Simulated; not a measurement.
Base system: MgO in the wurtzite structure (space group P6_3mc, No. 186; a cell from a computed database, its experimental status unchecked).

```xyz
4
Lattice="3.3027 0.0000 0.0000 -1.6514 2.8602 0.0000 0.0000 0.0000 5.0209" Properties=species:S:1:pos:R:3 pbc="T T T"
Mg     0.0000     1.9068     0.0188
Mg     1.6514     0.9534     2.5293
O      0.0000     1.9068     2.0126
O      1.6514     0.9534     4.5230
```

Levels (PAW): PBEsol (420 eV, without spin-orbit coupling); HSE06 (420 eV, without spin-orbit coupling).

Its gap is 3.36 eV with PBEsol and 5.09 eV with HSE06.

The change: a hydrostatic pressure of 10 GPa.

With PBEsol the gap becomes 3.61 eV.

Q: If the HSE06 correction stayed the same, what would the HSE06 gap be, and what does the HSE06 run give?

A: A rigid correction of +1.73 eV gives 5.34 eV. The HSE06 run gives 5.39 eV, so the correction itself changes by +0.05 eV.

Single points use the geometry relaxed with PBEsol. From pressure 10 GPa on, the axis ratios lie over 15 % from the base's, so the cell there is far from its starting form. Load acts through the strain it causes; cell and atoms are relaxed under it. Stability against distortions was not tested. Competing high-pressure phases were not computed. Along this pressure series the structure jumps between pressure 0.7 GPa and pressure 1.5 GPa; cells beyond that are another form of it. This is not the structure that MgO has at room temperature and ambient pressure.
